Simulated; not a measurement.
# Mg-slab (√3×√3) on WSe2 (√3×√3), started at parallel, shifted by (2/3,1/3) (WSe2 trigonal-prismatic (1H); layers strained to one cell); the local minimum reached from a spacing of 2.9 Å, and another start can end elsewhere

Method: PBE+D3(BJ) (plane waves to 420 eV, PAW). No spin–orbit coupling; with elements this heavy it can move edges by tenths of an eV. Its k-point mesh 9×9×1, Fermi–Dirac width 0.05 eV. A dipole correction is on.

The gap between facing atomic planes is 2.41 Å, the step of the vacuum level across the stack (top less bottom) comes out as -0.37 eV and the in-plane strain of Mg-slab against the same thin slab relaxed alone is +6.4 %. The interaction energy of the frozen layers comes out as -44.6 meV/Å², the interaction energy without the D3 term at this geometry comes out as -5.1 meV/Å² and the work functions of the lower and upper faces is 3.92 and 3.54 eV. The estimate of the barrier from a rigid shift of the sheet's edges comes out as withheld, since binding this strong or this close can mix the sheet's bands with the metal's and the work function of the free Mg-slab face comes out as 3.78 eV. The electron barrier by the Schottky–Mott rule, from the layers frozen as in the stack comes out as 0.33 eV.

```
CELL_PARAMETERS angstrom
      5.69061     0.00000     0.00000
     -2.84531     4.92822     0.00000
      0.00000     0.00000    31.94000
ATOMIC_POSITIONS crystal
  Se 0.33333 0.00000 0.29215
  Se 0.66667 0.66667 0.29215
  Se 0.00000 0.33333 0.29215
  W  0.33333 0.33333 0.34476
  W  0.66667 0.00000 0.34476
  W  0.00000 0.66667 0.34476
  Se 0.33333 0.00000 0.39914
  Se 0.66667 0.66667 0.39914
  Se 0.00000 0.33333 0.39914
  Mg 0.66667 0.33333 0.47468
  Mg 0.00000 0.00000 0.47468
  Mg 0.33333 0.66667 0.47468
  Mg 0.66667 0.00000 0.55030
  Mg 0.00000 0.66667 0.55030
  Mg 0.33333 0.33333 0.55030
  Mg 0.66667 0.33333 0.62769
  Mg 0.00000 0.00000 0.62769
  Mg 0.33333 0.66667 0.62769
  Mg 0.66667 0.00000 0.70639
  Mg 0.00000 0.66667 0.70639
  Mg 0.33333 0.33333 0.70639
```
